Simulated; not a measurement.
Consider ZnS in the zinc blende structure (space group F-43m, No. 216; a = 5.443 Å). Axes: x, y, z lie along the cube axes.

Computed with PBE (PAW; 420 eV plane waves; no spin-orbit coupling).

For the base:

| Property | Value |
|---|---|
| Valley order | Γ 2.02 eV; L along ⟨111⟩ 3.26 eV; X along ⟨100⟩ 3.45 eV |

Perturbation: uniaxial strain ε_zz = +2.00 %, all other strain components held at zero; the atoms relax in the strained cell.

### Question
Estimate the effect on the valley order.

### Answer
The valley order (the lowest conduction-band minima on the path, energy above the VBM, named in the base's zone) changes from Γ 2.02 eV; L along ⟨111⟩ 3.26 eV; X along ⟨100⟩ 3.45 eV to Γ 1.91 eV; L along [111] 3.19 eV.

### Question
Predict the new energy relative to the base.

### Answer
The energy goes up by 2.4 meV/atom.

The levels and masses belong to the bands next to the band gap. No phonon test of stability was made.
